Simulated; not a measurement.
## Effective masses and thermopower of MgSe under load (space group P6_3mc)

Given:

```yaml
crystal:
  lattice:
    - [4.11147, 0.00000, 0.00000]
    - [-2.05573, 3.56063, 0.00000]
    - [0.00000, 0.00000, 6.54205]
  atoms:
    - { symbol: Mg, position: [0.66667, 0.33333, 0.49610] }
    - { symbol: Mg, position: [0.33333, 0.66667, 0.99610] }
    - { symbol: Se, position: [0.66667, 0.33333, 0.87890] }
    - { symbol: Se, position: [0.33333, 0.66667, 0.37890] }
```

Method: PBEsol with spin-orbit coupling, rigid bands (plane waves, PAW). Condition of this run: hydrostatic pressure 5 GPa (the target of the relaxation). How the cell was made: cell and atoms relaxed with PBEsol, then loaded as said.

```json
{
  "band_gap": "2.77 eV",
  "electron conductivity mass (300 K, dilute)": "0.21 (x), 0.21 (y), 0.195 (z) mₑ",
  "hole conductivity mass (300 K, dilute)": "2.2 (x), 2.2 (y), 0.40 (z) mₑ",
  "effective density of states N_c (300 K)": "2.3e18 cm⁻³",
  "effective density of states N_v (300 K)": "2.6e19 cm⁻³",
  "density_of_states_mass_electrons": "0.20 mₑ",
  "density_of_states_mass_holes": "1.03 mₑ",
  "Seebeck coefficient, n-type 1e19 cm⁻³, 300 K": "-115 μV/K",
  "Seebeck coefficient, p-type 1e19 cm⁻³, 300 K": "318 μV/K",
  "best p-type power factor at 300 K for τ = 10 fs (best axis; densities from 1e16 to 1e21 cm⁻³ tried, whether or not they can be reached)": "7.9 μW/(cm·K²) at 3e19 cm⁻³"
}
```

Rigid bands; masses and Seebeck coefficients take one relaxation time τ for all states and one kind of carrier; polarons and phonon drag are left out.

MgSe under load (space group P6_3mc) is not the form stable at room temperature and pressure; it is a metastable, high-pressure, high- or low-temperature or hypothetical form.
